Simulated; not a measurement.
Data:

```
ZrO2
1.0
    3.62082     0.00000     0.00000
    0.00000     3.62082    -0.14157
    0.00000    -0.20661     5.28425
Zr O
2 4
Cartesian
  0.00000  -0.11257   0.01710
  1.81041   1.81967   2.55424
  0.00000   1.75980   0.94757
  0.00000   1.68922   3.56599
  1.81041  -0.05270   1.62377
  1.81041  -0.18873   4.28960
```

No spin polarisation.

All numbers come from PBE (plane waves to 420 eV, PAW, spin-orbit coupling left out), earlier PAW set. Settings: 9×9×6 k-points, 0.05 eV Fermi–Dirac smearing.

Task: Predict the space group and stress.

Result: The space group is P2_1/m (No. 11). The stress (xx, yy, zz, yz, xz, xy; compression positive) is (0.46, 3.48, 2.42, 0.59, 0.00, 0.00) GPa.

The cells carry an imposed strain or load. No phonon test of stability was made. The cell was made from ZrO$_{2}$ (space group P4_2/nmc, No. 137) by this change: tensor shear ε_yz = −3.91 %. This is not the structure that ZrO2 has at room temperature and ambient pressure.

The program is a code for electronic structure.
